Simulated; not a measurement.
The reference is a hypothetical polymorph of GaN, not its wurtzite ground state (space group Pnma, No. 62; a = 6.0645 Å, b = 3.2955 Å, c = 5.4089 Å).

Now apply this change: hole doping at 2.0×10^21 cm⁻³ (0.216 per cell), with a uniform compensating background at fixed cell and a 300 K Fermi–Dirac width.

The values are results of DFT with PBE, PAW potentials and a 420 eV plane-wave cutoff, no SOC, not measurements.

Base, band edges from the VBM (valence, conduction): R -1.60, 5.05; S -1.36, 5.30; T -0.42, 5.00; Y -1.01, 4.67; U -0.54, 4.04; X -0.31, 3.73; Z -0.66, 4.22; Γ 0.00, 1.61 eV.

**Question.** Give the band edges at the high-symmetry points of the new zone, measured from its valence-band maximum.

**Answer.** 
| point | valence edge (eV) | conduction edge (eV) |
|---|---|---|
| Γ | 0.00 | 1.67 |
| X | -0.31 | 3.78 |
| S | -1.34 | 5.39 |
| Y | -0.99 | 4.76 |
| Z | -0.65 | 4.28 |
| U | -0.54 | 4.14 |
| R | -1.58 | 5.13 |
| T | -0.41 | 5.06 |

The gap between these two bands is 1.67 eV, direct at Γ. The doped cell itself is metallic: its Fermi level lies 0.26 eV below the valence-band maximum.

Charged cell with a jellium background: band edges are those of the host's band count, and energies are not comparable with the neutral cell. Each relaxation kept the symmetry of its starting cell; stability was not tested.
